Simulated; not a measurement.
# A computed series for MoSi2: response to strain

Consider MoSi2 (space group I4/mmm, No. 139; relaxed with 0.1 eV smearing).

```xyz
3
Lattice="-1.6084 1.6084 3.9374 1.6084 -1.6084 3.9374 1.6084 1.6084 -3.9374" Properties=species:S:1:pos:R:3 pbc="T T T"
Mo     0.0000     0.0000     0.0000
Si     0.0000     0.0000     2.6386
Si     0.0000     0.0000     5.2361
```

Cartesian axes are those of the cell as printed.

Strains are applied to the cell and any free atomic positions relax; under biaxial strain the out-of-plane vector relaxes too; under stress the whole cell relaxes.

Level of theory: PBE, scalar-relativistic without spin-orbit coupling, earlier PAW set.

Notes on the quantities. energy relative to the base: free energy F; pressure: mean of the normal stresses, compression positive.

```csv
case,energy relative to the base,pressure,space group,volume per atom
base,0 meV/atom,0.0 GPa,I4/mmm (No. 139),13.58 Å³
"biaxial strain −2.32 %, plane normal [001], relaxed out of plane",+23 meV/atom,7.9 GPa,I4/mmm (No. 139),13.08 Å³
"biaxial strain +0.97 %, plane normal [001], relaxed out of plane",+3.7 meV/atom,-2.9 GPa,I4/mmm (No. 139),13.80 Å³
uniaxial strain ε_yy = +0.90 %,+1.3 meV/atom,-1.7 GPa,Immm (No. 71),13.70 Å³
uniaxial strain ε_zz = +2.72 %,+14 meV/atom,-5.4 GPa,I4/mmm (No. 139),13.95 Å³
"uniaxial stress, 1 GPa tension along x",+0.1 meV/atom,–,Immm (No. 71),13.61 Å³
```

Beyond what the load breaks, stability against distortions was not tested. The final runs are not spin-polarised.
